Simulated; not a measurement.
## Response to strain in AlRu

The reference is AlRu in the CsCl type structure (space group Pm-3m, No. 221; relaxed with 0.1 eV smearing).

```yaml
crystal:
  lattice:
    - [3.00482, 0.00000, 0.00000]
    - [0.00000, 3.00482, 0.00000]
    - [0.00000, 0.00000, 3.00482]
  atoms:
    - { symbol: Al, position: [0.50000, 0.50000, 0.50000] }
    - { symbol: Ru, position: [0.00000, 0.00000, 0.00000] }
```

Cartesian axes are those of the cell as printed.

Strains are applied to the cell and any free atomic positions relax; under biaxial strain the out-of-plane vector relaxes too.

Computed with an electronic-structure code, PBE, PAW, cutoff 420 eV, no spin-orbit coupling.

Notes on the quantities. energy relative to the base: free energy F.

| biaxial strain, plane normal [111], relaxed out of plane (%) | energy relative to the base (meV/atom) |
|---|---|
| 0 | 0.0 |
| 0.42 | 0.6 |
| 0.83 | ? |
| 1.25 | 5.3 |
| 1.67 | 9.4 |
| 2.08 | 14.5 |
| 2.5 | 20.7 |

Q: Fit ΔE = Aε² + Bε³ (ε in %) to the rows shown and predict the withheld row.

A: Least squares on the printed values gives A = 3.49 and B = -0.071 meV/atom (largest residual 0.0 meV/atom); this predicts 2.4 meV/atom, and the run gives 2.4 meV/atom, in agreement.

Stability against distortions was not tested. The final runs are not spin-polarised.
